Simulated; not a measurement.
# Step by step: formation energy of Nb2ZnC (P6₃/mmc) from the elements

Consider the formation energy of Nb2ZnC (P6₃/mmc) from the elements. Reaction: C (graphite) + Zn (hcp) + 2 Nb (bcc) → Nb2ZnC (P6₃/mmc). The sign is products less reactants. The value is per atom of the solid.

Nb2ZnC (P6₃/mmc), 8 atoms in the cell; this is a structure built by hand that this text hasn't matched to a measured one; spin state with PBE: run without spin. Conventional cell: a = 3.1185 Å, b = 3.1185 Å, c = 13.4945 Å, α = 90.00°, β = 90.00°, γ = 120.00°.

Setting: static, neutral cells (PAW) whose structures rest at the PBE+D3(BJ) level. The program runs with its default PAW set. Other levels take these structures, unless marked own geometry. The lattices are those relaxed with PBE+D3(BJ), so at other levels the solids can be strained, which adds to the spread. A dispersion term (D3(BJ), or D4 for r2SCAN) was computed beside these levels and is taken off wherever the name lacks it.

Total energies of the cells in eV, at zero smearing width. They compare only within one column; the weights balance every element.

```tsv
cell	atoms	weight	PBE	r2SCAN+D4 (own geometry)
Nb2ZnC (P6₃/mmc)	8	+2	-25352.14338	-25413.51883
C (graphite)	4	−1	-1003.71719	-1006.97076
Zn (hcp)	2	−2	-6638.03352	-6651.58402
Nb (bcc)	1	−8	-4552.26937	-4563.73926
```

PBE: 2 × (-25352.14338) − (-1003.71719) − 2 × (-6638.03352) − 8 × (-4552.26937) = -6.348 eV; dividing by 16 atoms gives -0.40 eV/atom.

r2SCAN+D4 (own geometry): 2 × (-25413.51883) − (-1006.97076) − 2 × (-6651.58402) − 8 × (-4563.73926) = -6.985 eV; dividing by 16 atoms gives -0.44 eV/atom.

What follows from the PBE value: A formula unit of Nb2ZnC has 4 atoms, so it forms with -0.3967 × 4 = -1.587 eV, or -153.1 kJ/mol at 96.485 kJ/mol per eV.
